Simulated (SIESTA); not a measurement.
Input and output of a self-consistent single point for Sn (R-3m, 2 atoms in the cell) (SIESTA).

Method: GGA PBE, numerical atomic orbitals TZP, PseudoDojo PBE standard norm-conserving potentials (rewritten from UPF to PSML) run with SIESTA 5.4.2.

```xyz
2
Lattice="0.0000 3.2542 3.2542 3.2542 0.0000 3.2542 3.2542 3.2542 0.0000" Properties=species:S:1:pos:R:3 pbc="T T T"
Sn     0.0289     0.0289     0.0289
Sn     1.6271     1.6271     1.6271
```

Reference input (self-consistent single point, DFT, GGA PBE, numerical atomic orbitals TZP, PseudoDojo PBE standard norm-conserving potentials (rewritten from UPF to PSML)): XC.functional = GGA; XC.authors = PBE; potentials = PseudoDojo PBE standard; PAO.BasisSize = TZP; PAO.EnergyShift = 0.01 Ry; MeshCutoff = 400 Ry; kgrid.MonkhorstPack = 5 5 5; OccupationFunction = FD; ElectronicTemperature = 0.02 eV; MaxSCFIterations = 150; SCF.Mixer.Method = Pulay; SCF.Mixer.Weight = 0.2. This run's input differs from it in these lines:

```diff
@@ -27,8 +27,9 @@
 %block kgrid.MonkhorstPack
-    5   0   0  0.0
-    0   5   0  0.0
-    0   0   5  0.0
+    8   0   0  0.0
+    0   8   0  0.0
+    0   0   8  0.0
 %endblock kgrid.MonkhorstPack
-OccupationFunction           FD
-ElectronicTemperature        0.02 eV
+OccupationFunction           MP
+OccupationMPOrder            1
+ElectronicTemperature        0.2 eV
```

Output (repeated stretches shortened):

```
        iscf     Eharris(eV)        E_KS(eV)     FreeEng(eV)     dDmax    Ef(eV) dHmax(eV)
   scf:    1    -4289.564664    -4288.414573    -4288.415119  1.157302 -3.281489  2.669828
   scf:    2    -4288.609711    -4288.514589    -4288.515222  0.052100 -3.361100  1.899383
   scf:    3    -4288.692657    -4288.616198    -4288.616979  0.113692 -3.539463  0.086184
   scf:    4    -4288.616474    -4288.616508    -4288.617287  0.009527 -3.520063  0.104707
   scf:    5    -4288.616982    -4288.616788    -4288.617557  0.007005 -3.506604  0.007039
   scf:    6    -4288.616796    -4288.616792    -4288.617559  0.000110 -3.506530  0.004748
   scf:    7    -4288.616797    -4288.616795    -4288.617559  0.000307 -3.507170  0.001441
   scf:    8    -4288.616795    -4288.616795    -4288.617559  0.000113 -3.506951  0.000270
   scf:    9    -4288.616795    -4288.616795    -4288.617559  0.000015 -3.506980  0.000006
SCF Convergence by DM+H criterion
max |DM_out - DM_in|         :     0.0000149969
max |H_out - H_in|      (eV) :     0.0000059084
SCF cycle converged after 9 iterations

Using DM_out to compute the final energy and forces

siesta: E_KS(eV) =            -4288.6168

siesta: E_KS - E_eggbox =     -4288.6168

siesta: Atomic forces (eV/Ang):
     1   -0.238784   -0.238784   -0.238784
     2    0.238379    0.238379    0.238379
   Tot   -0.000404   -0.000404   -0.000404
   Max    0.238784
   Res    0.238582    sqrt( Sum f_i^2 / 3N )
   Max    0.238784    constrained

Stress tensor Voigt[x,y,z,yz,xz,xy] (kbar):      -25.12      -25.12      -25.12       -7.64       -7.64       -7.64
(Free)E + p*V (eV/cell)    -4287.5368
Target enthalpy (eV/cell)    -4288.6176

siesta: Program's energy decomposition (eV):
siesta: FreeEng =     -4288.617559

   [... lines left out ...]
siesta:    -0.015681   -0.004765   -0.004765
siesta:    -0.004765   -0.015681   -0.004765
siesta:    -0.004765   -0.004765   -0.015681

siesta: Cell volume =         68.924929 Ang**3

siesta: Pressure (static):
siesta:                Solid            Molecule  Units
siesta:           0.00017078          0.00011053  Ry/Bohr**3
siesta:           0.01568060          0.01014830  eV/Ang**3
siesta:          25.12309536         16.25937634  kBar
```

The run converged in 9 iterations. Against the reference run the free energy goes down by 34.1 meV/atom, the pressure goes from 2.62 to 2.51 GPa and the largest force goes from 0.392 to 0.414 eV/Å.

The starting cell has typed, rounded lattice constants, without a prior relaxation at this level. Its lattice was rescaled by up to half a per cent. One atom was moved a little off its site on purpose. Values carry the incompleteness of an atom-centred basis.
